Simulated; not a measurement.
Take BeTe in the zinc blende structure (space group F-43m, No. 216; a = 5.664 Å) as the base. Axes: x, y, z lie along the cube axes.

Perturbation: biaxial strain −0.36 %, plane normal [001], relaxed out of plane (Cartesian); in-plane vectors clamped, the third vector and the atoms free.

Levels (PAW): PBE (420 eV, without spin-orbit coupling); r2SCAN (500 eV, no spin-orbit coupling); HSE06 (420 eV, spin-orbit coupling left out); PBE+SOC (420 eV, with spin-orbit coupling).

One geometry, relaxed with PBE, under each level:

The valence-band top lists the three highest levels at Γ (Kramers pairs under SOC), from the VBM.

```tsv
level	band gap	lowest conduction level above the VBM at special points	valence-band top at Γ	electron mass	hole mass	pressure
PBE	1.99 eV	X 1.99 eV; M 2.03 eV; S₀ 2.77 eV; S 2.77 eV	0.00, 0.00, -0.03 eV	2.0 mₑ along k, 0.26 mₑ across (at X)	–	0.26 GPa
r2SCAN	2.35 eV	X 2.35 eV; M 2.39 eV; S₀ 3.13 eV; S 3.13 eV	–	2.1 mₑ along k, 0.25 mₑ across (at X)	–	0.06 GPa
HSE06	(withheld)	(withheld)	–	–	–	–
PBE+SOC	1.70 eV	X 1.70 eV; M 1.74 eV; S₀ 2.47 eV; S 2.47 eV	0.00, -0.02, -0.95 eV	2.0 mₑ along k, 0.26 mₑ across (at X)	0.32 mₑ out of plane, 0.24 mₑ in plane (at Γ)	0.28 GPa
```

Question: Give the withheld HSE06 results.

Answer: 
- HSE06, band gap: 2.66 eV
- HSE06, lowest conduction level above the VBM at special points: X 2.66 eV; M 2.71 eV; S₀ 3.49 eV; Γ 4.46 eV

Single points use the geometry relaxed with PBE. Their cutoffs differ, which shifts pressures a little. HSE06 gaps are upper bounds (no full band path). Differences between runs with and without spin-orbit coupling are approximate. Spin-orbit coupling, missing from the scalar runs, can matter with Te. Effective masses come from finite differences of ±0.01 Å⁻¹. Along k means along the line from Γ to the band edge. No phonon test of stability was made. k-point labels follow each cell's own Brillouin zone.
